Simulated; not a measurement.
Response to strain in BP

Consider BP in the zinc blende structure (space group F-43m, No. 216; a = 4.548 Å). Axes: x, y, z lie along the cube axes.

Strains are applied to the cell and any free atomic positions relax; under biaxial strain the out-of-plane vector relaxes too.

Calculations: PBE (plane waves to 420 eV, PAW, no spin-orbit coupling), earlier PAW set.

Candidates:
(a) biaxial strain +2.18 %, plane normal [110], relaxed out of plane
(b) biaxial strain +0.57 %, plane normal [001], relaxed out of plane
(c) biaxial strain +4.10 %, plane normal [111], relaxed out of plane
(d) biaxial strain −1.76 %, plane normal [111], relaxed out of plane

Q: Order them by out-of-plane strain, highest first.

A: (d) biaxial strain −1.76 %, plane normal [111], relaxed out of plane (+0.35 %), (b) biaxial strain +0.57 %, plane normal [001], relaxed out of plane (-0.25 %), (a) biaxial strain +2.18 %, plane normal [110], relaxed out of plane (-0.46 %), (c) biaxial strain +4.10 %, plane normal [111], relaxed out of plane (-0.70 %)

A biaxial case was relaxed in a doubled cell and then solved in the primitive one. Whether these cells are dynamically stable was not tested.

The program is a quantum-chemistry and plane-wave code.
